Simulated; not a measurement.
A user runs the unnamed code on HfSi2 (Cmcm, 6 atoms in the cell) and asks whether the run is sound. The aim is a self-consistent single point with DFT, PBE, plane waves, default PAW files.

Cell that was meant: a = 7.3496 Å, b = 7.3496 Å, c = 3.5658 Å, α = 90.00°, β = 90.00°, γ = 151.94°.

Part of the input:

Unnamed-code input:
```yaml
crystal:
  lattice:
    - [0.942993, -3.773207, 0.000000]
    - [0.942993, 3.773207, 0.000000]
    - [0.000000, 0.000000, 1.886933]
  atoms:
    - { symbol: Hf, position: [0.894260, 0.105740, 0.250000] }
    - { symbol: Hf, position: [0.105740, 0.894260, 0.750000] }
    - { symbol: Si, position: [0.250210, 0.749790, 0.250000] }
    - { symbol: Si, position: [0.749790, 0.250210, 0.750000] }
    - { symbol: Si, position: [0.447170, 0.552830, 0.750000] }
    - { symbol: Si, position: [0.552830, 0.447170, 0.250000] }
kpoints:
  mp_grid:
    grid: [11, 11, 11]
```

The program printed (abridged):

```
WARN basis.ecutwfc = 420 eV, the default
WARN dft: RAYON_NUM_THREADS=1 ignored (pool sized by the plan → 1); use --threads N
   [... lines left out ...]
Symmetry: 8 space group operations
Space group: Cmcm (ITA 63), of the structure as read, at distance tolerance 2.4e-5 Å
k-points: 216 of 1331
Initial density: superposition of atomic densities (neutral atoms: chi_scale 0, normalization atom), corrected by the library's trained network
Initial wavefunctions: pseudopotential atomic-orbital guess
Eigensolver: davidson
Functional: x = pbe(κ = 0.804, μ = 0.2195149727645171), c = pbe(β = 0.06672455060314922)
SCF iter   1: F=—  HF=-34120.988861 eV  |F-HF|=—  |Δ(HF+E_count)|=         —  Δρ=3.84e0  dr2=2.10e3  ethr=1.77e-3  ⟨swp⟩=59.3  Hψ=238694  notcnv=0  defer=140
all-band conjugate gradients solve this SCF's bands
preconditioner: auto → LDOS
SCF iter   2: F=—  HF=-33988.017240 eV  |F-HF|=—  |Δ(HF+E_count)|=    1.33e2  Δρ=3.77e0  dr2=2.62e3  ethr=1.77e-3  ⟨swp⟩=45.9  Hψ=301214  notcnv=533  defer=1375
   [... lines left out ...]
SCF iter   9: F=—  HF=-33388.880209 eV  |F-HF|=—  |Δ(HF+E_count)|=   3.33e-4  Δρ=6.28e-4  dr2=1.79e-5  ethr=3.16e-6  ⟨swp⟩=8.3  Hψ=42187  notcnv=0  defer=271
SCF iter  10: F=—  HF=-33388.880236 eV  |F-HF|=—  |Δ(HF+E_count)|=   2.70e-5  Δρ=1.80e-4  dr2=2.20e-6  ethr=2.64e-8  ⟨swp⟩=10.6  Hψ=53319  notcnv=3  defer=264
SCF iter  11: F=-33388.880236 eV  HF=-33388.880236 eV  |F-HF|=6.00e-8  |Δ(HF+E_count)|=   5.02e-7  Δρ=2.41e-5  dr2=3.46e-8  ethr=1.47e-10  ⟨swp⟩=66.7  Hψ=258914  notcnv=0
SCF 1 converged in 11 iterations: F = -33388.880236 eV  dr2 = 3.46e-8
Free energy (F): -33388.880236 eV
Internal energy: -33388.852326 eV  (E = F + TS)
E sigma→0 (E₀):  -33388.866281 eV
Entropy (-TS):   -0.027910 eV (-4.652 meV/atom)
Fermi energy:    109.910960 eV
--- Forces (eV/Å), atoms counted from 1 ---
  atom   1  Hf     0.00000000    17.98271096     0.00000000
  atom   2  Hf    -0.00000000   -17.98271096    -0.00000000
  atom   3  Si    -0.00000000    -6.21787298    -0.00000000
  atom   4  Si     0.00000000     6.21787298     0.00000000
  atom   5  Si     0.00000000    68.94098517     0.00000000
  atom   6  Si    -0.00000000   -68.94098517    -0.00000000
--- Stress (GPa, compression-positive) ---
    11906.453968      -0.000000      -0.000000
       -0.000000   11229.561285      -0.000000
       -0.000000      -0.000000   12975.889810
  P = ⅓ Tr σ = 12037.3017 GPa (120373.017 kbar)
  The stress holds the Pulay correction. Without it, at fixed plane waves, as pw.x and ABINIT print it: P = 11933.3673 GPa
```

Is this run sound? If not, what is wrong?

The run is not sound. The fault is this: lattice multiplied by the bohr radius once too often. 1 bohr is 0.529 Å, so a mix-up scales every length by 1.89 or 0.529 and the volume by 6.75 or 0.148. To fix it, give the lengths in the unit that the key or card expects. The run converged in 11 iterations without an error; against the sound input the free energy rises by 100 eV/atom, the pressure goes from 13.38 to 12040 GPa and the largest force goes from 0.408 to 68.94 eV/Å.

An input that runs soundly differs in these lines (not the only fix; some lines may just follow from the change or write a value another way):
```diff
-    - [0.942993, -3.773207, 0.000000]
-    - [0.942993, 3.773207, 0.000000]
-    - [0.000000, 0.000000, 1.886933]
+    - [1.781999, -7.130327, 0.000000]
+    - [1.781999, 7.130327, 0.000000]
+    - [0.000000, 0.000000, 3.565787]
```

With that input, the run converged in 8 iterations: free energy E − TS (on the zero of these files) -33989.0529 eV; Fermi level (on the code's own zero) 16.92 eV; pressure 13.38 GPa; largest force (vector length) 0.408 eV/Å (DFT, PBE, plane waves, default PAW files).

On the sound input: the starting cell comes from a database of computed structures (which also holds hypothetical and non-ambient phases and stackings), without a prior relaxation at this level. Its lattice was rescaled by a random factor within 2.5 % of one. Spin-orbit coupling is off. With a pressure of about 13 GPa the cell is away from its equilibrium volume at this level. The unnamed code's pressure includes its estimate of the finite-basis (Pulay) stress.
